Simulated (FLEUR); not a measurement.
**Input and output of a self-consistent single point for a (001) slab of Re (cut from a parent of space group no. 194; 4 atoms in the cell) (FLEUR)**

Level of theory: PBE, all-electron FLAPW (FLEUR, film geometry), scalar-relativistic valence.

Input:

Input of the input generator:

```
Re
&input film=t /
5.1754417540 0.0000000734 0.0000000000
-2.5877209406 4.4820639980 0.0000000000
0.0000000000 0.0000000000 21.6688946014 18.6688946014
1.0
1.0 1.0 1.0

4
75 0.0000000000 0.0000000000 6.3344473007
75 0.0000000000 0.0000000000 -2.1114929556
75 0.3333333333 0.6666666667 -6.3344473007
75 0.6666666667 0.3333333333 2.1114929556

&comp jspins=1 /
&kpt div1=7 div2=7 div3=1 /
&end /
```

```xml
<?xml version="1.0" encoding="UTF-8" standalone="no"?>
<fleurInput fleurInputVersion="0.39">
   <comment>
      Re                                                                                                  
   </comment>
   <calculationSetup>
      <cutoffs Kmax="4.4" Gmax="17.6" GmaxXC="17.6" numbands="0"/>
      <scfLoop itmax="100" minDistance="0.00001" maxIterBroyd="15" imix="Anderson" alpha="0.05" precondParam="0.8" spinf="2.0"/>
      <coreElectrons ctail="T" frcor="F" kcrel="0" coretail_lmax="0"/>
      <xcFunctional name="pbe" relativisticCorrections="F"/>
      <magnetism jspins="1"/>
      <soc l_soc="F" theta="0.0" phi="0.0" spav="F"/>
      <expertModes spex="0" secvar="F"/>
      <geometryOptimization l_f="T" forcealpha="1.0" forcemix="BFGS" epsdisp="0.00001" epsforce="0.00001"/>
      <ldaU l_linMix="F" mixParam="0.05" spinf="1.0"/>
   </calculationSetup>
   <cell>
      <bzIntegration valenceElectrons="60.0" mode="gauss" fermiSmearingEnergy="0.00999582">
         <kPointListSelection listName="default-1"/>
         <!-- k-points included here -->
         <xi:include xmlns:xi="http://www.w3.org/2001/XInclude" href="kpts.xml"> </xi:include>
      </bzIntegration>
      <!-- symmetry operations included here -->
      <xi:include xmlns:xi="http://www.w3.org/2001/XInclude" href="sym.xml"> </xi:include>
      <filmLattice scale="1.0" dVac="17.7900" dTilda="20.2900">
         <bravaisMatrixFilm>
            <row-1>    5.1754417540000004     0.0000000734000000</row-1>
            <row-2>   -2.5877209406000001     4.4820639980000001</row-2>
         </bravaisMatrixFilm>
         <vacuumEnergyParameters vacuum="1" spinUp="-.25" spinDown="-.25"/>
         <vacuumEnergyParameters vacuum="2" spinUp="-.25" spinDown="-.25"/>
      </filmLattice>
   </cell>
   <atomSpecies>
      <species name="Rhenium (Re)" element="Re" atomicNumber="75">
         <mtSphere radius="2.31" gridPoints="813" logIncrement="0.016"/>
         <atomicCutoffs lmax="10" lnonsphr="8"/>
         <electronConfig flipSpins="F">
            <coreConfig>(1s1/2) (2s1/2) (2p1/2) (2p3/2) (3s1/2) (3p1/2) (3p3/2) (4s1/2) (3d3/2) (3d5/2) (4p1/2) (4p3/2) (4d3/2) (4d5/2) (4f5/2) (4f7/2)</coreConfig>
            <valenceConfig>(5s1/2) (5p1/2) (5p3/2) (6s1/2) (5d3/2) (5d5/2)</valenceConfig>
            <stateOccupation state="(5d3/2)" spinUp="1.0" spinDown="1.0"/>
            <stateOccupation state="(5d5/2)" spinUp="1.5" spinDown="1.5"/>
         </electronConfig>
         <energyParameters s="6" p="6" d="5" f="5"/>
         <lo type="SCLO" l="0" n="5" eDeriv="0"/>
         <lo type="SCLO" l="1" n="5" eDeriv="0"/>
      </species>
   </atomSpecies>
   <atomGroups>
      <atomGroup species="Rhenium (Re)">
         <filmPos label="                   1">.0000000000 .0000000000 6.3344473007</filmPos>
         <force calculate="T" relaxXYZ="TTT"/>
      </atomGroup>
      <atomGroup species="Rhenium (Re)">
         <filmPos label="                   2">.0000000000 .0000000000 -2.1114929556</filmPos>
         <force calculate="T" relaxXYZ="TTT"/>
      </atomGroup>
      <atomGroup species="Rhenium (Re)">
         <filmPos label="                   3">1.000/3.000 -1.000/3.000 -6.3344473007</filmPos>
         <force calculate="T" relaxXYZ="TTT"/>
      </atomGroup>
      <atomGroup species="Rhenium (Re)">
         <filmPos label="                   4">-1.000/3.000 1.000/3.000 2.1114929556</filmPos>
         <force calculate="T" relaxXYZ="TTT"/>
      </atomGroup>
   </atomGroups>
   <output dos="F" band="F" slice="F">
      <checks vchk="F" cdinf="F"/>
      <bandDOS minEnergy="-.5*Htr" maxEnergy="0.5*Htr" sigma="0.015" storeEVData="T"/>
      <vacuumDOS vacdos="F" integ="F" star="F" nstars="0" locx1="0.0" locy1="0.0" locx2="0.0" locy2="0.0" nstm="0" tworkf="0.0"/>
      <unfoldingBand unfoldBand="F" supercellX="1" supercellY="1" supercellZ="1"/>
      <plotting iplot="0" polar="F">
         <plot TwoD="T" vec1="  1.0  0.0  0.0" vec2="  0.0  1.0  0.0" vec3="  0.0  0.0  1.0" zero="  0.0  0.0 -0.5" file="plot"/>
      </plotting>
      <chargeDensitySlicing numkpt="0" minEigenval="0.0" maxEigenval="0.0" nnne="0" pallst="F"/>
      <specialOutput eonly="F"/>
      <magneticCircularDichroism mcd="F" energyLo="-10.0" energyUp="0.0"/>
   </output>
  <!-- We include the file relax.xml here to enable relaxations (see documentation) -->
  <xi:include xmlns:xi="http://www.w3.org/2001/XInclude" href="relax.xml"> <xi:fallback/> </xi:include>
</fleurInput>
```

Output, abridged:

```
      Welcome to FLEUR        (www.flapw.de)
      MaX-Release 8.1          (www.max-centre.eu)

 ========== k-point set info ==========
 Selected k-point list: default-1
 k-point list type: mesh
 7 x 7 x 1
 Number of k points: 8

 ------------Calculation Setup---------------------------
           1           2           4           8
 Number of basis functions:          713
 Iteration:     1   Distance:      18.58619559 me/bohr^3
 Iteration:     2   Distance:      16.20048223 me/bohr^3
 Iteration:     3   Distance:      10.79015513 me/bohr^3
 Iteration:     4   Distance:       6.40625295 me/bohr^3
 Iteration:     5   Distance:       3.89822703 me/bohr^3
 Iteration:     6   Distance:       2.08181209 me/bohr^3
   [... 42 lines left out ...]
 Iteration:    49   Distance:       0.00004871 me/bohr^3
 Iteration:    50   Distance:       0.00002703 me/bohr^3
 Iteration:    51   Distance:       0.00002124 me/bohr^3
 Iteration:    52   Distance:       0.00001026 me/bohr^3
 Iteration:    53   Distance:       0.00000895 me/bohr^3
 Reset of history
 Run finished successfully
 Stop message:
   Structural relaxation: new displacements generated

[file out, last iteration]
             iter=     54
          p o t e n t i a l   g e n e r a t o r
[...]
          integral of pseudo charge density inside the slab=       -0.469556   0.000000
     coulomb potential in the interstitial region:
          density-coulomb potential integrals
          vacuum :                            -0.0220647210
          total density-coulomb potenti  -115039.2180624960
 ifftd2,vacuum%nmz=   2025    250
 9990nmzxy=  100
 9992nmzdiff=  153
 9992nmzdiff=  153
          density-effective potential integrals for spin  1
          vacuum :                            -0.1181640739
          total density-effective poten   -1.1678331845E+05
          charge density-energy density integrals
          vacuum :                            -0.0812033017
          total charge density-energy d   -1.3329430918E+03
 Updated energy parameters for spin:           1
  Atom    1 6s branch from -3.08 to  1.85 htr. ; e_l = -0.4433
  Atom    1 6p branch from -1.61 to  2.94 htr. ; e_l = -0.3069
  Atom    1 5d branch from -9.35 to  0.29 htr. ; e_l = -0.2875
  Atom    1 5f branch from -1.54 to  2.42 htr. ; e_l = -0.0373
  Atom    1 5s branch from-22.01 to -3.08 htr. ; e_l(l -3.1136
  Atom    1 5p branch from-16.38 to -1.61 htr. ; e_l(l -1.7401
  Atom    2 6s branch from -3.09 to  1.85 htr. ; e_l = -0.4700
  Atom    2 6p branch from -1.61 to  2.93 htr. ; e_l = -0.3350
  Atom    2 5d branch from -9.35 to  0.29 htr. ; e_l = -0.3090
  Atom    2 5f branch from -1.54 to  2.41 htr. ; e_l = -0.0660
  Atom    2 5s branch from-22.01 to -3.09 htr. ; e_l(l -3.1198
  Atom    2 5p branch from-16.39 to -1.61 htr. ; e_l(l -1.7474
  Atom    3 6s branch from -3.09 to  1.85 htr. ; e_l = -0.4453
  Atom    3 6p branch from -1.61 to  2.93 htr. ; e_l = -0.3088
  Atom    3 5d branch from -9.35 to  0.29 htr. ; e_l = -0.2898
  Atom    3 5f branch from -1.54 to  2.42 htr. ; e_l = -0.0392
  Atom    3 5s branch from-22.01 to -3.09 htr. ; e_l(l -3.1172
  Atom    3 5p branch from-16.39 to -1.61 htr. ; e_l(l -1.7435
   [... lines left out ...]
          first approx. to ef    (T=0)  :  -0.184997 htr   (energy of the highest occ. eigenvalue)
          total moment                 =     0.00000
 Direct bandgap for spin            1 :    1.1286959886017439E-002  Htr
   [... lines left out ...]
          charge density-ex.-corr.energ    -1332.9430917949
          el.-nucl. inter. diff. m.t.      20883.9755474685
          Madelung term for atom type:       -29.7332185186
          el.-nucl. inter. diff. m.t.      20886.0873489049
          Madelung term for atom type:       -27.5417708385
          el.-nucl. inter. diff. m.t.      20883.7387584865
          Madelung term for atom type:       -29.8356381722
          el.-nucl. inter. diff. m.t.      20885.9987431978
          Madelung term for atom type:       -27.7254439966
 ---->    total energy=                   -66872.0404389056 htr
 ---->    (input%tkb*entropy) TS=              0.0000000000 htr
 ---->    free energy=                    -66872.0404389056 htr
      extrapolation for T->0
 ---->    total electron energy=          -66872.0404389056 htr
 ***** TOTAL FORCES ON ATOMS *****
 TOTAL FORCE FOR ATOM TYPE=  1  X=  0.000   Y=  0.000   Z=  6.334
                       FX_TOT= 0.000000 FY_TOT= 0.000000 FZ_TOT=-0.017917
 TOTAL FORCE FOR ATOM TYPE=  2  X=  0.000   Y=  0.000   Z= -2.111
                       FX_TOT= 0.000000 FY_TOT= 0.000000 FZ_TOT=-0.031684
 TOTAL FORCE FOR ATOM TYPE=  3  X=  2.588   Y= -1.494   Z= -6.334
                       FX_TOT= 0.000000 FY_TOT= 0.000000 FZ_TOT= 0.017959
 TOTAL FORCE FOR ATOM TYPE=  4  X= -2.588   Y=  1.494   Z=  2.111
                       FX_TOT= 0.000000 FY_TOT= 0.000000 FZ_TOT= 0.031677
```

The run converged in 53 iterations. FLEUR gives forces in its relaxation mode, with a further iteration, so its stop message speaks of a relaxation.

The starting cell comes from a database of computed structures (which also holds hypothetical and non-ambient phases and stackings), without a prior relaxation at this level. The slab is cut from that crystal, and its faces are unrelaxed. Its lattice was rescaled in the plane by a random factor within 2.5 % of one. Spin-orbit coupling is off. Spin polarisation is off. Values depend on the basis (sphere radii, cutoffs, local orbitals), which need not be converged. Forces in this geometry exceed 1 eV/Å. The log's line on a gap gives a spacing of levels on this mesh, which the program prints for metals too.

Cost on one core of a shared machine: roughly 10 min.
